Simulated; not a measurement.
A run: Sc with a change (strain tensor (xx, yy, zz, yz, xz, xy) = (+0.19, +0.46, +0.98, +0.05, −0.35, −1.10) %); PBE (PAW; 420 eV plane waves; no SOC).

Input:

Input:
```yaml
crystal:
  lattice:
    - [3.3257328448, -0.036347714, -0.0114520195]
    - [-1.6943444661, 2.9061046962, 0.007019628]
    - [-0.0178239925, 0.0023248686, 5.21700511]
  atoms:
    - { symbol: Sc, position: [0.3333333333, 0.6666666667, 0.75] }
    - { symbol: Sc, position: [0.6666666667, 0.3333333333, 0.25] }
basis: { ecutwfc: 420, ecutrho_ratio: 4, xc_grid: 2, fft_grid_basis: typed }
kpoints: { mp_grid: { grid: [16, 16, 9] } }
hamiltonian:
  xc: pbe
  dispersion: none
  pseudopotentials: { kind: paw }
scf: { occupations: { method: fermi_dirac, width: 0.05 }, convergence: { dr2_threshold: 0.0000000002 } }
relax: { f_tol: 0.005, max_steps: 50 }
output: { forces: true, stress: true }
checkpoint: { write: state.ck, write_every: 1000 }
```

Output (explanatory and most iteration lines left out):

```
Relaxation: its limit of steps is 50 (relax.max_steps)
Pseudopotential: Sc, paw, valence charge 11
Crystal: 2 atoms, lattice volume = 50.100 Å³
Basis set: ecut = 420 eV, 977 PW (Γ), exchange–correlation on 48×48×72 points (8 copies of the dense FFT grid, shifted against one another)
Bands: 15, of which v1, the nominal top of the filled ones, is band 11 counted from 1 (10 counted from 0)
Symmetry: 2 space group operations
Space group: P-1 (ITA 2), of the structure as read, at distance tolerance 3.7e-5 Å
k-points: 1154 of 2304
Functional: x = pbe(κ = 0.804, μ = 0.2195149727645171), c = pbe(β = 0.06672455060314922)
SCF iter   1: F=—  HF=-4271.629984 eV  |F-HF|=—  |Δ(HF+E_count)|=         —  Δρ=1.98e-3  dr2=1.82e-3  ethr=1.77e-3  ⟨swp⟩=3.3  Hψ=72812  notcnv=0
SCF iter   2: F=—  HF=-4271.629272 eV  |F-HF|=—  |Δ(HF+E_count)|=   7.12e-4  Δρ=1.20e-3  dr2=7.64e-4  ethr=8.28e-6  ⟨swp⟩=1.1  Hψ=27134  notcnv=0
SCF 1 converged in 8 iterations: F = -4271.629249 eV  dr2 = 3.08e-11
relax step   1: F+E_penalty+E_count = -4271.62924856 eV  Δ(F+E_penalty+E_count) = +0.000e0 eV  max|allowed force component| = 3.577e-2 eV/Å  Δτ_max = 0.0000 Å  (8 SCF iters, accepted)
Crystal: 2 atoms, lattice volume = 50.100 Å³
SCF iter   1: F=—  HF=-4271.629714 eV  |F-HF|=—  |Δ(HF+E_count)|=         —  Δρ=5.39e-4  dr2=1.39e-4  ethr=5.55e-7  ⟨swp⟩=2.0  Hψ=69227  notcnv=0
SCF iter   2: F=—  HF=-4271.629698 eV  |F-HF|=—  |Δ(HF+E_count)|=   1.58e-5  Δρ=2.58e-4  dr2=2.22e-5  ethr=5.55e-7  ⟨swp⟩=2.7  Hψ=27817  notcnv=0
SCF 2 converged in 7 iterations: F = -4271.629660 eV  dr2 = 1.94e-12
relax step   2: F+E_penalty+E_count = -4271.62966029 eV  Δ(F+E_penalty+E_count) = -4.117e-4 eV  max|allowed force component| = 1.120e-2 eV/Å  Δτ_max = 0.0167 Å  (7 SCF iters, accepted)
Crystal: 2 atoms, lattice volume = 50.100 Å³
SCF iter   1: F=—  HF=-4271.629745 eV  |F-HF|=—  |Δ(HF+E_count)|=         —  Δρ=1.26e-4  dr2=8.01e-6  ethr=3.35e-7  ⟨swp⟩=2.9  Hψ=45969  notcnv=0
SCF iter   2: F=—  HF=-4271.629705 eV  |F-HF|=—  |Δ(HF+E_count)|=   4.00e-5  Δρ=6.13e-5  dr2=1.75e-6  ethr=3.64e-8  ⟨swp⟩=1.5  Hψ=28551  notcnv=0
SCF 3 converged in 6 iterations: F = -4271.629705 eV  dr2 = 4.72e-12
relax step   3: F+E_penalty+E_count = -4271.62970531 eV  Δ(F+E_penalty+E_count) = -4.502e-5 eV  max|allowed force component| = 3.893e-4 eV/Å  Δτ_max = 0.0038 Å  (6 SCF iters, accepted)
SCF converged after 6 iterations
Free energy (F): -4271.629705 eV
Internal energy: -4271.594883 eV  (E = F + TS)
E sigma→0 (E₀):  -4271.612294 eV
Entropy (-TS):   -0.034822 eV (-17.411 meV/atom)
Fermi energy:    9.073019 eV
--- Forces (eV/Å), atoms counted from 1 ---
  atom   1  Sc    -0.00038929     0.00001130    -0.00033791
  atom   2  Sc     0.00038929    -0.00001130     0.00033791
--- Stress (GPa, compression-positive) ---
       -0.610469       0.660251       0.194298
        0.660251      -0.757370      -0.030805
        0.194298      -0.030805      -1.135896
  P = ⅓ Tr σ = -0.8346 GPa (-8.346 kbar)
--- Relaxed structure (3 steps of the walk, 3 accepted, 0 SCFs on fresh bases) ---
  atoms:
    - { symbol: Sc, position: [0.3374802051985285, 0.6673128876125657, 0.7500279782017653] }
    - { symbol: Sc, position: [0.6625197948014713, 0.3326871123874341, 0.24997202179823474] }
```

Without a gap, meshes like the base's 16×16×9 leave anisotropic stresses uncertain by several tenths of a GPa, and small strain energies with them. Stability against distortions was not tested. The final runs are not spin-polarised. The cell was made from Sc in the hcp (Mg type) structure (space group P6_3/mmc, No. 194) by this change: strain tensor (xx, yy, zz, yz, xz, xy) = (+0.19, +0.46, +0.98, +0.05, −0.35, −1.10) %.
